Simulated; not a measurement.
Abridged output:

```
Relaxation: its limit of steps is 50 (relax.max_steps)
Pseudopotential: Ge, paw, valence charge 14
Pseudopotential: Se, paw, valence charge 16
Crystal: 8 atoms, lattice volume = 175.090 Å³
Basis set: ecut = 420 eV, 3465 PW (Γ), exchange–correlation on 54×150×60 points (8 copies of the dense FFT grid, shifted against one another)
Bands: 72, of which v1, the nominal top of the filled ones, is band 60 counted from 1 (59 counted from 0)
Symmetry: 8 space group operations
k-points: 50 of 216
Functional: x = pbesol(κ = 0.804, μ = 0.12345679012345678), c = pbesol(β = 0.046)
SCF iter   1: F=—  HF=-38715.105579 eV  |F-HF|=—  |Δ(HF+E_count)|=         —  Δρ=2.37e-3  dr2=1.34e-2  ethr=1.77e-3  ⟨swp⟩=6.1  Hψ=12553  notcnv=0  defer=23
SCF iter   2: F=—  HF=-38715.099403 eV  |F-HF|=—  |Δ(HF+E_count)|=   6.18e-3  Δρ=1.44e-3  dr2=4.77e-3  ethr=1.12e-5  ⟨swp⟩=2.9  Hψ=7172  notcnv=0  defer=80
SCF 1 converged in 8 iterations: F = -38715.098578 eV  dr2 = 5.69e-8
relax step   1: F+E_penalty+E_count = -38715.09857811 eV  Δ(F+E_penalty+E_count) = +0.000e0 eV  max|allowed force component| = 3.148e-1 eV/Å  Δτ_max = 0.0000 Å  P = -2.118 GPa  Ω = 175.090 Å³  fix = [a, b, gamma]  reactions: a -2.426, b -3.862 GPa  (8 SCF iters, dr2 threshold 1.00e-7 eV, accepted)
[... steps on the carried basis left out ...]
relax step   9: F+E_penalty+E_count = -38715.17900451 eV  Δ(F+E_penalty+E_count) = -9.386e-6 eV  max|allowed force component| = 1.182e-3 eV/Å  Δτ_max = 0.0011 Å  P = -0.785 GPa  Ω = 181.482 Å³  energy of the carried Pulay correction = -8.294e-4 eV  fix = [a, b, gamma]  reactions: a -1.442, b -0.910 GPa  (6 SCF iters, dr2 threshold 6.90e-10 eV, accepted)
Crystal: 8 atoms, lattice volume = 181.482 Å³
SCF iter   1: F=—  HF=-38715.173268 eV  |F-HF|=—  |Δ(HF+E_count)|=         —  Δρ=1.03e-3  dr2=4.25e-5  ethr=6.04e-8  ⟨swp⟩=3.0  Hψ=22134  notcnv=0
SCF iter   2: F=—  HF=-38715.178315 eV  |F-HF|=—  |Δ(HF+E_count)|=   5.05e-3  Δρ=5.20e-4  dr2=1.05e-5  ethr=3.54e-8  ⟨swp⟩=2.0  Hψ=4582  notcnv=0
SCF 10 converged in 8 iterations: F = -38715.179875 eV  dr2 = 9.23e-13
SCF converged after 8 iterations
Free energy (F): -38715.179875 eV
Internal energy: -38715.179771 eV  (E = F + TS)
E sigma→0 (E₀):  -38715.179823 eV
Entropy (-TS):   -0.000104 eV (-0.013 meV/atom)
[...]
  atom   3  Ge     0.00000000     0.00077409    -0.00027596
  atom   4  Ge     0.00000000    -0.00077409    -0.00027596
  atom   5  Se    -0.00000000     0.00120395     0.00028873
  atom   6  Se    -0.00000000    -0.00120395     0.00028873
  atom   7  Se     0.00000000    -0.00120395    -0.00028873
  atom   8  Se     0.00000000     0.00120395    -0.00028873
--- Stress (GPa, compression-positive) ---
       -1.443444       0.000000      -0.000000
        0.000000      -0.909604       0.000000
       -0.000000       0.000000       0.001748
  P = ⅓ Tr σ = -0.7838 GPa (-7.838 kbar)
--- Relaxed structure (9 steps of the walk, 8 accepted, 1 SCFs on fresh bases) ---
  cell:  # Å, volume = 181.4822 Å³
    - [3.9529435622, -5.341835844652533e-115, 1.3064082819745982e-32]
    - [-1.4696425513486683e-114, 10.8753137143, -1.4975745438946296e-33]
    - [1.346038146585314e-32, -5.608486932425729e-34, 4.221546119717362]
  atoms:
    - { symbol: Ge, position: [0.7500000000000001, 0.37476260587258137, 0.6011942825833884] }
    - { symbol: Ge, position: [0.25, 0.12523739412741855, 0.10119428258338836] }
    - { symbol: Ge, position: [0.25, 0.6252373941274184, 0.3988057174166117] }
    - { symbol: Ge, position: [0.7500000000000001, 0.8747626058725814, 0.8988057174166119] }
    - { symbol: Se, position: [0.7500000000000001, 0.6429612073089872, 0.9984334609301678] }
    - { symbol: Se, position: [0.25, 0.8570387926910127, 0.49843346093016766] }
    - { symbol: Se, position: [0.25, 0.35703879269101274, 0.0015665390698323565] }
    - { symbol: Se, position: [0.7500000000000001, 0.14296120730898715, 0.5015665390698325] }
```

Problem. What was computed, and what are the main results?

Solution. GeSe, 8 atoms in the cell, with plane-wave PAW DFT at the PBEsol-D3(BJ) level (420 eV), without spin-orbit coupling. The last SCF converged to F = -38715.179875 eV, or -4839.3975 eV per atom, at a pressure of -0.78 GPa. The total energy compares only with runs of the same code, potentials and settings.

The cells carry an imposed strain or load. Whether these cells are dynamically stable was not tested. The cell was made from GeSe in the GeS type structure (space group Pnma, No. 62; layered, stacked along the long axis, which is the Cartesian y axis in the cell printed here) by this change: biaxial strain +3.38 %, plane normal [001], relaxed out of plane. The program warned that a D3 coordination switch lies within reach, so dispersion energies are less smooth here.

Keys are those of the program.
